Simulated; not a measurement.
## Sb2Se3 (model structure, started from the A-La2O3 type, P-3m1, No. 164, 5 atoms in the cell): band gap by level of theory

No measured value is used here.

```json
[
 {"level (code)": "LDA", "value (eV)": "0.04"},
 {"level (code)": "PBE", "value (eV)": "0.04"},
 {"level (code)": "r²SCAN", "value (eV)": "0.22"},
 {"level (code)": "r²SCAN+SOC", "value (eV)": "0.10 (direct)"},
 {"level (code)": "HSE06", "value (eV)": "0.35"}
]
```

Computed values are for a static lattice. Spin–orbit coupling is included only where a level's name says +SOC; with heavier elements it mostly lowers gaps and can invert bands.  LDA, PBE, r²SCAN, r²SCAN+SOC, HSE06: the gap is read on the k mesh or supercell of the run alone and can be too large. LDA and PBE: a gap of 0.04 eV on the mesh is close to none, and a denser mesh may close it. HSE06: it was run on a coarser k mesh (9×9×4) than the other levels (18×18×6), and a hybrid on a coarse mesh can open a false gap where PBE has next to none. Values are at the PBEsol cell. Cutoffs and k meshes differ between the levels. The program's density-functional and Hartree–Fock values are scalar-relativistic unless marked +SOC, with PAW data made under PBE.

A model structure was made by putting elements into a prototype or built by hand; it is no filed structure, need not be a known phase, and can be a saddle point held by its symmetry.

The program is an electronic-structure code.
